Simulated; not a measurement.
# Effect of biaxial strain +0.21 %, plane normal [111], relaxed out of plane on AlRu

The parent structure is AlRu in the CsCl type structure (space group Pm-3m, No. 221; a = 3.005 Å; relaxed with 0.1 eV smearing). Axes: x, y, z lie along the cube axes.

Perturbation: biaxial strain +0.21 %, plane normal [111], relaxed out of plane (Cartesian); in-plane vectors clamped, the third vector and the atoms free.

Level of theory: PBE (PAW; 420 eV plane waves; spin-orbit coupling left out). Γ-centred 19×19×19 mesh, Fermi–Dirac width 0.1 eV.

| quantity | base | changed | shift |
|---|---|---|---|
| volume per atom | 13.57 Å³ | 13.60 Å³ | +0.039 Å³ |
| energy relative to the base (free energy F) | 0 meV/atom | +0.2 meV/atom | +0.2 meV/atom |
| pressure (mean of the normal stresses, compression positive) | 0.0 GPa | -0.6 GPa | -0.6 GPa |
| band gap | zero | zero | – |
| out-of-plane strain | – | -0.13 % | – |
| mean in-plane stress (compression positive) | – | -0.9 GPa | – |

Cost of the whole job for the changed cell (relaxation, final SCF and bands): around 60 core-seconds (rough).

Stability against distortions was not tested. All final runs are without spin polarisation.
